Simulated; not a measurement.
The parent structure is Be2C (space group Fm-3m, No. 225).

```
Be2C
1.0
    0.00000     2.16425     2.16425
    2.16425     0.00000     2.16425
    2.16425     2.16425     0.00000
Be C
2 1
Cartesian
  1.08212   1.08212   1.08212
  3.24637   3.24637   3.24637
  0.00000   0.00000   0.00000
```

Cartesian axes are those of the cell as printed.

Calculations: PBE/PAW, without spin-orbit coupling.

Strains are applied to the cell and any free atomic positions relax.

One change was made to it. Results:

```csv
quantity,base,after
energy relative to the base (free energy F),0 meV/atom,+5.0 meV/atom
"valence-band top at Γ (three highest levels, from the VBM)","0.00, 0.00, 0.00 eV","0.00, -0.07, -0.12 eV"
"valley order (the lowest conduction-band minima on the path, energy above the VBM, named in the base's zone)",X along ⟨100⟩ 1.17 eV,X along [001] 1.07 eV; X along [100] 1.11 eV
```

### Question
Which change produced these results?
A) tensor shear ε_xy = +0.86 %
B) tensor shear ε_xy = +1.43 %
C) tensor shear ε_xy = +0.29 %
D) tensor shear ε_xy = +0.57 %
E) tensor shear ε_xy = +1.71 %

### Answer
E, tensor shear ε_xy = +1.71 %. For comparison, the valley order in the other runs: tensor shear ε_xy = +0.29 % gives X along [001] 1.16 eV; X along [100] 1.16 eV; tensor shear ε_xy = +0.57 % gives X along [001] 1.15 eV; X along [100] 1.15 eV; tensor shear ε_xy = +1.43 % gives X along [001] 1.09 eV; X along [100] 1.12 eV; tensor shear ε_xy = +0.86 % gives X along [001] 1.13 eV; X along [100] 1.14 eV.

The levels and masses belong to the bands next to the band gap. Stability against distortions was not tested.
